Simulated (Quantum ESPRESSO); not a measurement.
Worked example: self-consistent single point of Cu2WSe4 (I-42m, 7 atoms in the cell) in Quantum ESPRESSO

Computed with PBEsol, PseudoDojo standard norm-conserving (PBESOL) pseudopotentials (plane waves; Quantum ESPRESSO).

Input as run:

```fortran
&CONTROL
    calculation = 'scf'
    prefix = 'Cu2WSe4'
    outdir = './tmp'
    pseudo_dir = './'
    tprnfor = .true.
    tstress = .true.
/
&SYSTEM
    ibrav = 0
    nat = 7
    ntyp = 3
    ecutwfc = 95
    occupations = 'fixed'
    nbnd = 64
/
&ELECTRONS
    conv_thr = 1.0d-10
    mixing_beta = 0.7
/
ATOMIC_SPECIES
Cu    63.5460  Cu.upf
W    183.8400  W.upf
Se    78.9710  Se.upf
ATOMIC_POSITIONS {angstrom}
Cu    2.7247320000    0.0000000000    0.0000000000
Cu    0.0000000000    2.7247320000    0.0000000000
W     0.0000000000    0.0000000000    0.0000000000
Se   -1.4047083353    1.4047083353    6.8700865380
Se    1.4047083353    1.4047083353    4.1202934620
Se    1.4047083353   -1.4047083353    6.8700865380
Se    1.3200236647    1.3200236647   -1.3748965380
K_POINTS {automatic}
3 3 3  0 0 0
CELL_PARAMETERS {angstrom}
  -2.7247320000     2.7247320000     5.4951900000
   2.7247320000    -2.7247320000     5.4951900000
   2.7247320000     2.7247320000    -5.4951900000
```

The program printed (abridged):

```
     Message from routine setup:
     using ibrav=0 with symmetry is DISCOURAGED, use correct ibrav instead
     G-vector sticks info
     --------------------
     sticks:   dense  smooth     PW     G-vecs:    dense   smooth      PW
     Sum        4581    4581   1255               137677   137677   19829

     bravais-lattice index     =            0
     lattice parameter (alat)  =      12.6831  a.u.
     unit-cell volume          =    1101.2525 (a.u.)^3
     number of atoms/cell      =            7
     number of atomic types    =            3
     number of electrons       =       116.00
     number of Kohn-Sham states=           64
     kinetic-energy cutoff     =      95.0000  Ry
     charge density cutoff     =     380.0000  Ry
     scf convergence threshold =      1.0E-10
     mixing beta               =       0.7000
     number of iterations used =            8  plain     mixing
     Exchange-correlation= PBESOL
                           (   1   4  10   8   0   0   0)

     crystal axes: (cart. coord. in units of alat)
               a(1) = (  -0.405974   0.405974   0.818761 )
               a(2) = (   0.405974  -0.405974   0.818761 )
               a(3) = (   0.405974   0.405974  -0.818761 )

     reciprocal axes: (cart. coord. in units 2 pi/alat)
               b(1) = (  0.000000  1.231606  0.610679 )
               b(2) = (  1.231606  0.000000  0.610679 )
               b(3) = (  1.231606  1.231606  0.000000 )

     ./Cu.upf
     Pseudo is Norm-conserving + core correction, Zval = 19.0
     Using radial grid of 1492 points,  6 beta functions with:

     ./W.upf
     Pseudo is Norm-conserving + core correction, Zval = 14.0
     Using radial grid of 1396 points,  8 beta functions with:

     ./Se.upf
     Pseudo is Norm-conserving + core correction, Zval = 16.0
     Using radial grid of 1198 points,  6 beta functions with:

     atomic species   valence    mass     pseudopotential
     Cu               19.00    63.54600     Cu( 1.00)
     W                14.00   183.84000     W ( 1.00)
     Se               16.00    78.97100     Se( 1.00)

      8 Sym. Ops. (no inversion) found

   Cartesian axes

     site n.     atom                  positions (alat units)
         1        Cu     tau(   1) = (   0.4059741   0.0000000   0.0000000  )
         2        Cu     tau(   2) = (   0.0000000   0.4059741   0.0000000  )
         3        W      tau(   3) = (   0.0000000   0.0000000   0.0000000  )
         4        Se     tau(   4) = (  -0.2092959   0.2092959   1.0236153  )
         5        Se     tau(   5) = (   0.2092959   0.2092959   0.6139072  )
         6        Se     tau(   6) = (   0.2092959  -0.2092959   1.0236153  )
         7        Se     tau(   7) = (   0.1966782   0.1966782  -0.2048541  )

     number of k points=     6
                       cart. coord. in units 2pi/alat
        k(    1) = (   0.0000000   0.0000000   0.0000000), wk =   0.0740741
        k(    2) = (   0.4105352   0.4105352   0.0000000), wk =   0.2962963
        k(    3) = (   0.4105352   0.0000000   0.2035595), wk =   0.5925926
        k(    4) = (   0.8210704   0.4105352   0.2035595), wk =   0.5925926
        k(    5) = (  -0.0000000  -0.0000000   0.4071191), wk =   0.1481481
        k(    6) = (  -0.0000000   0.8210704  -0.0000000), wk =   0.2962963

     Dense  grid:   137677 G-vectors     FFT dimensions: (  80,  80,  80)

     Initial potential from superposition of free atoms

     starting charge     115.9987, renormalised to     116.0000

     Self-consistent Calculation

     iteration #  1     ecut=    95.00 Ry     beta= 0.70
     Davidson diagonalization with overlap
     ethr =  1.00E-02,  avg # of iterations =  3.2

     total energy              =   -1876.87201027 Ry
     estimated scf accuracy    <       2.21144526 Ry

     iteration #  2     ecut=    95.00 Ry     beta= 0.70
     Davidson diagonalization with overlap
     ethr =  1.91E-03,  avg # of iterations =  3.0

     total energy              =   -1877.79476551 Ry
     estimated scf accuracy    <       8.25569102 Ry

     iteration #  3     ecut=    95.00 Ry     beta= 0.70
     Davidson diagonalization with overlap
     ethr =  1.91E-03,  avg # of iterations =  3.0

     total energy              =   -1878.46689620 Ry
     estimated scf accuracy    <       0.84998217 Ry

   [... 10 blocks of this kind left out ...]

     iteration # 14     ecut=    95.00 Ry     beta= 0.70
     Davidson diagonalization with overlap
     ethr =  5.37E-13,  avg # of iterations =  2.0

     total energy              =   -1878.50500224 Ry
     estimated scf accuracy    <          1.5E-10 Ry

     iteration # 15     ecut=    95.00 Ry     beta= 0.70
     Davidson diagonalization with overlap
     ethr =  1.28E-13,  avg # of iterations =  2.3

     End of self-consistent calculation

          k = 0.0000 0.0000 0.0000 ( 17209 PWs)   bands (ev):

  -103.3617-103.3617 -65.4917 -61.0087 -61.0087 -60.9154 -60.9154 -60.8733
   -60.8733 -38.7538 -38.7538 -38.7538 -38.7497 -38.7393 -38.7391 -38.7391
   -38.7388 -38.6949 -38.6949 -38.6949 -38.6947 -38.6864 -38.6850 -38.6850
   -38.6838 -38.6721 -38.6720 -38.6720 -38.6720 -29.8273 -29.8273 -29.7400
    -5.1808  -3.8928  -3.8637  -3.8637   2.7899   3.1861   4.3974   4.6231
     4.6905   4.6905   4.8736   5.6010   5.9105   5.9105   5.9917   6.2395
     6.2395   6.4477   6.4910   6.6118   6.6118   6.7286   6.7327   7.9751
     7.9751   7.9991  10.1633  10.5581  10.7537  11.6153  11.6153  11.6642

          k = 0.4105 0.4105 0.0000 ( 17272 PWs)   bands (ev):

  -103.3617-103.3617 -65.4919 -61.0086 -61.0086 -60.9154 -60.9154 -60.8734
   -60.8732 -38.7540 -38.7540 -38.7536 -38.7494 -38.7392 -38.7392 -38.7391
   -38.7387 -38.6949 -38.6949 -38.6948 -38.6948 -38.6863 -38.6851 -38.6851
   -38.6837 -38.6722 -38.6721 -38.6720 -38.6719 -29.8287 -29.8287 -29.7400
    -4.6922  -4.1086  -4.0818  -3.9525   3.2758   3.7795   3.9328   4.4995
     4.6049   4.9002   5.0050   5.2384   5.2716   5.4540   5.6169   5.8910
     6.1292   6.3682   6.4204   6.4937   6.6029   6.7737   7.0057   8.1633
     8.2822   8.4896  10.3680  10.8684  11.1410  11.5046  11.6183  13.7564

   [... 4 blocks of this kind left out ...]

     highest occupied, lowest unoccupied level (ev):     8.4896   10.1633

!    total energy              =   -1878.50500224 Ry
     estimated scf accuracy    <          1.1E-12 Ry

     The total energy is the sum of the following terms:
     one-electron contribution =   -1412.16395183 Ry
     hartree contribution      =     731.09308455 Ry
     xc contribution           =    -317.22472224 Ry
     ewald contribution        =    -880.20941271 Ry

     convergence has been achieved in  15 iterations

     Forces acting on atoms (cartesian axes, Ry/au):

     atom    1 type  1   force =     0.00000000    0.00000000    0.00000000
     atom    2 type  1   force =     0.00000000    0.00000000    0.00000000
     atom    3 type  2   force =    -0.00000000   -0.00000000    0.00000000
     atom    4 type  3   force =     0.02080419   -0.02080419    0.03295150
     atom    5 type  3   force =    -0.02080419   -0.02080419   -0.03295150
     atom    6 type  3   force =    -0.02080419    0.02080419    0.03295150
     atom    7 type  3   force =     0.02080419    0.02080419   -0.03295150

     Total force =     0.088350     Total SCF correction =     0.000007

          total   stress  (Ry/bohr**3)                   (kbar)     P=       40.96
   0.00027566   0.00000000  -0.00000000           40.55        0.00       -0.00
  -0.00000000   0.00027566  -0.00000000           -0.00       40.55       -0.00
   0.00000000  -0.00000000   0.00028405            0.00       -0.00       41.79

   JOB DONE.
```

The run converged in 15 iterations.

The starting cell comes from a database of computed structures (which also holds hypothetical and non-ambient phases and stackings), without a prior relaxation at this level. Its lattice was rescaled by a random factor within 2.5 % of one. Spin-orbit coupling is off. With a pressure of about 4 GPa the cell is away from its equilibrium volume at this level. Forces in this geometry exceed 1 eV/Å.

Cost on one core of a shared machine: roughly 4 min.
